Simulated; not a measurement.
Base system: Bi2Se3 in the Bi2Te3 type structure (space group R-3m, No. 166; a = 4.082 Å, c = 27.664 Å (hexagonal axes)).

The change: the layers are restacked (one layer a cell, next layer not shifted, start P-3m1; a/√3 is a third of the long diagonal of a hexagonal layer's cell, and shifts in brackets are in units of the in-plane vectors) and relaxed.

Levels (PAW, earlier PAW set): PBEsol-D3(BJ) (420 eV, spin-orbit coupling left out); r2SCAN (500 eV, spin-orbit coupling left out); HSE06 (420 eV, no SOC).

At the geometry relaxed with PBEsol-D3(BJ), these levels gave the following band gaps, in shuffled order: (a) 0.11 eV, (b) 0.60 eV, (c) 0.47 eV.

### Question
Match each gap to its level.

### Answer
(a) PBEsol-D3(BJ); (b) HSE06; (c) r2SCAN.

Single points use the geometry relaxed with PBEsol-D3(BJ). Spin-orbit coupling, left out here, is strong with Bi and inverts the band edges of ordinary Bi2Se3 at Γ, so these gaps compare the functionals with each other and not with measurement. Stability against distortions was not tested. All final runs are without spin polarisation.
